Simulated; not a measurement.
Consider ZnSiP2 in the chalcopyrite structure (space group I-42d, No. 122; a = 5.419 Å, c = 10.539 Å).

(Cell as relaxed with PBE.)

Levels (PAW): PBE (420 eV, no spin-orbit coupling); r2SCAN (500 eV, spin-orbit coupling left out).

Each level relaxes its own structure.

| quantity | PBE | r2SCAN |
|---|---|---|
| volume per atom | 19.34 Å³ | [?] |
| lattice parameter a | 5.419 Å | [?] |
| lattice parameter c | 10.539 Å | [?] |
| band gap | 1.36 eV | [?] |
| gap character | direct at Γ | [?] |
| electron mass | 1.5 mₑ along c, 0.26 mₑ across | [?] |
| hole mass | 0.16 mₑ along c, 0.40 mₑ across | [?] |

Problem. Predict the r2SCAN column.

Solution. 
- volume per atom, r2SCAN: 18.92 Å³
- lattice parameter a, r2SCAN: 5.378 Å
- lattice parameter c, r2SCAN: 10.466 Å
- band gap, r2SCAN: 1.55 eV
- gap character, r2SCAN: direct at Γ
- electron mass, r2SCAN: 1.3 mₑ along c, 0.25 mₑ across
- hole mass, r2SCAN: 0.18 mₑ along c, 0.38 mₑ across

PBE's volume per atom lies 0.426 Å³ above r2SCAN's (2.2 %); PBE's lattice parameter a lies 0.041 Å above r2SCAN's (0.8 %); PBE's lattice parameter c lies 0.073 Å above r2SCAN's (0.7 %); PBE's band gap lies 0.198 eV below r2SCAN's; the two agree on the gap character. Neither level is exact; r2SCAN is the comparison here, not a measurement.

Masses are band curvatures over ±0.01 Å⁻¹ around the edge. Stability against distortions was not tested.
